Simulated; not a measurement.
Fermi-surface figures of metals: compounds that share space group Im-3m and stoichiometry, the program with r2SCAN, rigid bands; geometry: cell and atoms relaxed with PBEsol.

```tsv
Compound	volume per atom (Å³)	density of states at the Fermi level per atom	Drude plasma energy	root-mean-square Fermi velocity
V	13.0	1.62 states/eV	[?]	[?]
Mo	15.3	0.54 states/eV	8.9 eV	9.3 ×10⁵ m/s
Fe	10.9	[?]	6.8 eV	5.3 ×10⁵ m/s
Nb	17.5	[?]	9.5 eV	6.7 ×10⁵ m/s
W	15.7	0.37 states/eV	7.7 eV	9.7 ×10⁵ m/s
```

**Question.** Complete the blanks.

**Answer.** 
- V, Drude plasma energy: 8.4 eV
- V, root-mean-square Fermi velocity: 4.7 ×10⁵ m/s
- Fe, density of states at the Fermi level per atom: 0.69 states/eV
- Nb, density of states at the Fermi level per atom: 1.35 states/eV

Metals at this level; values at 300 K, both spins, means over directions. As a rough test of the mesh, the Fermi surface's area from every second k point differs by up to 6 %. Spin-orbit coupling is left out.

Ferromagnetic order is imposed in Fe (Im-3m). Treated as nonmagnetic (a ferromagnetic start lost its moment, other orders weren't tried): V (Im-3m). The missing spin-orbit coupling matters most for W (Im-3m).
